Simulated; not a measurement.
Take AlP in the zinc blende structure (space group F-43m, No. 216; a = 5.470 Å) as the base.

It is then changed as follows: full substitution P → N; the structure is relaxed again.

Levels (PAW, earlier PAW set): PBEsol (420 eV, without spin-orbit coupling); r2SCAN (500 eV, no spin-orbit coupling).

The geometry is relaxed with PBEsol.

| Item | Result |
|---|---|
| PBEsol lowest conduction level above the VBM at special points | X 3.19 eV; Γ 4.06 eV; K 5.04 eV; U 5.04 eV |
| PBEsol smallest direct gap | 4.06 eV |
| PBEsol gap character | indirect, Γ → X |

**Question.** Predict the lowest conduction level above the VBM at special points, smallest direct gap and gap character from r2SCAN.

**Answer.** The lowest conduction level above the VBM at special points goes from X 3.19 eV; Γ 4.06 eV; K 5.04 eV; U 5.04 eV to X 3.93 eV; Γ 4.79 eV; K 5.81 eV; U 5.81 eV; the smallest direct gap grows by 0.73 eV, from 4.06 eV to 4.79 eV; the gap character is still indirect, Γ → X.

Single points use the geometry relaxed with PBEsol. Stability against distortions was not tested. This is not the structure that AlN has at room temperature and ambient pressure.
